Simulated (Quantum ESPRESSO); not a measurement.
A working Quantum ESPRESSO input for TiSe2 (P-3m1, 3 atoms in the cell) (DFT, LDA (PZ), plane waves, GBRV 1.5 ultrasoft (LDA) pseudopotentials):

```fortran
&CONTROL
    calculation = 'scf',
    prefix = 'scf',
    outdir = './work',
    pseudo_dir = './',
    tprnfor = .true.,
    tstress = .true.,
/
&SYSTEM
    ibrav = 0,
    nat = 3,
    ntyp = 2,
    ecutwfc = 50,
    ecutrho = 400,
    occupations = 'smearing',
    smearing = 'fd',
    degauss = 0.0099958,
/
&ELECTRONS
    conv_thr = 1.0d-10,
/
ATOMIC_SPECIES
Ti    47.8670  ti_lda_v1.4.uspp.F.UPF
Se    78.9710  se_lda_v1.uspp.F.UPF
ATOMIC_POSITIONS {crystal}
Ti    0.00000000    0.00000000    0.00000000
Se    0.33333333    0.66666667    0.23993000
Se    0.66666667    0.33333333    0.76007000
K_POINTS {automatic}
12 12 6  0 0 0
CELL_PARAMETERS {angstrom}
   3.60244988     0.00000000     0.00000000
  -1.80122494     3.11981311     0.00000000
   0.00000000     0.00000000     6.42951400
```

The run converged in 13 iterations: free energy E − TS -2800.8103 eV; Fermi level (on the code's own zero) 6.14 eV; pressure -7.35 GPa; largest force (vector length) 0.577 eV/Å. Each of these slips is then made, one at a time:

(1)
```diff
-&ELECTRONS
-    conv_thr = 1.0d-10,
-/
```

(2)
```diff
-    ecutwfc = 50,
+    ecutwfc = 50.0,
-Se    0.66666667    0.33333333    0.76007000
+Se    0,66666667    0,33333333    0,76007000
```

Task: What happens in each case?

Result: 
(1) A required namelist left out. The program stopped before any SCF iteration.
```
Error in routine  read_namelists (1):
bad line in namelist &electrons: "   0.00000000     0.00000000     6.42951400" (error could be in the previous line)
```

(2) Decimal commas. The program stopped before any SCF iteration.
```
Error in routine card_atomic_positions (1):
Error while parsing atomic position card.
```

The starting cell comes from a database of computed structures (which also holds hypothetical and non-ambient phases and stackings), without a prior relaxation at this level. Its lattice was rescaled by a random factor within 2.5 % of one. Spin polarisation is off, so a magnetic state, if there is one, cannot be reached. In the base run, with a pressure of about -7 GPa the cell is away from its equilibrium volume at this level.

Left out of this page: 5 runs of the series outside the window shown, repeating another row's setting, or not comparable.
